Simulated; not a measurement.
A (0001) superlattice of 5 layers of AlN and 15 of GaN (both in the wurtzite type), in-plane lattice that of SiC; the cell holds Al5N20Ga15. The layers are 12.6 Å (AlN) and 40.0 Å (GaN) thick, and the averaged potential energy of an electron has a slope of +7.3 MV/cm × e in AlN.

Level of theory: PBE (plane waves to 420 eV, PAW). Spin–orbit coupling is left out. Its k-point mesh 9×9×1, Fermi–Dirac width 0.01 eV.

Problem. What slope does periodicity ask of GaN, and what drop builds up across AlN?

Solution. The potential must return over a period, so the slope in GaN is −(+7.3) × 12.6 / 40.0 = -2.3 MV/cm × e if the steps at the two interfaces cancel; the supercell shows -2.2. The drop across AlN is 0.92 eV.
